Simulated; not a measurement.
LiTaO3, point defects

The parent structure is a 10-atom supercell of LiTaO3 (space group R3c, No. 161) at its relaxed geometry.

```
LiTaO3
1.0
    5.19181     0.00000     0.00000
   -2.59590     4.49624     0.00000
    0.00000    -2.99749     4.64067
Li Ta O
2 2 6
Direct
  0.70567   0.41133   0.11700
  0.20567   0.41133   0.61700
  0.98777   0.97555   0.96332
  0.48777   0.97555   0.46332
  0.62568   0.49491   0.75627
  0.86923   0.13059   0.75627
  0.26136   0.88704   0.75627
  0.76136   0.13059   0.25627
  0.36923   0.49491   0.25627
  0.12568   0.88704   0.25627
```

One neutral defect a cell, atoms relaxed at fixed cell.

All numbers come from PBE (plane waves to 420 eV, PAW, no spin-orbit coupling).

```csv
change,largest displacement of a host atom from its site in the perfect cell,pressure
perfect supercell,–,0.0 GPa
Li on a Ta site (antisite),0.81 Å,4.5 GPa
"H interstitial (started 1.78 Å from the nearest host atom), symmetric start",0.13 Å,1.7 GPa
O interstitial (started 1.83 Å from the nearest host atom),0.27 Å,7.4 GPa
Ta on a Li site (antisite),(withheld),(withheld)
O vacancy,0.14 Å,0.4 GPa
```

Complete the table.


- Ta on a Li site (antisite), largest displacement of a host atom from its site in the perfect cell: 0.54 Å
- Ta on a Li site (antisite), pressure: 9.0 GPa

Perfect LiTaO3 is non-magnetic. The H interstitial cell ended with a moment of 1 µB and the O interstitial cell with 2 µB (a triplet, with the added O on a threefold axis); a non-magnetic, peroxide-like O interstitial may lie lower and would distort the host differently. Other spin states of the defect cells were not ruled out. The cell is small, so the values are those of an ordered compound at a high defect concentration; dilute-limit values will differ. Defects with a symmetric start kept the site's symmetry and may sit on a saddle; the others started slightly shaken. Seeded moments were not kept for Ta on a Li site (antisite) and O vacancy.

The program is a first-principles code.
